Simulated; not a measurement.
**BN, element substitutions**

Base system: BN in the h-BN type structure (space group P6_3/mmc, No. 194).

```yaml
crystal:
  lattice:
    - [2.50046, 0.00000, 0.00000]
    - [-1.25023, 2.16546, 0.00000]
    - [0.00000, 0.00000, 6.41170]
  atoms:
    - { symbol: B, position: [0.33333, 0.66667, 0.25000] }
    - { symbol: B, position: [0.66667, 0.33333, 0.75000] }
    - { symbol: N, position: [0.33333, 0.66667, 0.75000] }
    - { symbol: N, position: [0.66667, 0.33333, 0.25000] }
```

Each row replaces one element on all its sites; cell and atoms are relaxed.

Level of theory: PBEsol-D3(BJ)/PAW, no spin-orbit coupling.

Before the change:

```
Property   Value
---------  -----
C/a ratio  2.564
```

Task: The aim is a c/a ratio between 1.593 and 1.728. Which of these changes reaches it?
A) B → As
B) N → C
C) B → P

Result: B, N → C. It gives 1.661; B → P gives 1.999; B → As gives 1.222. Changes not listed may reach it too

Swap products start from the parent's structure and symmetry; they can be hypothetical, and stability was not tested.
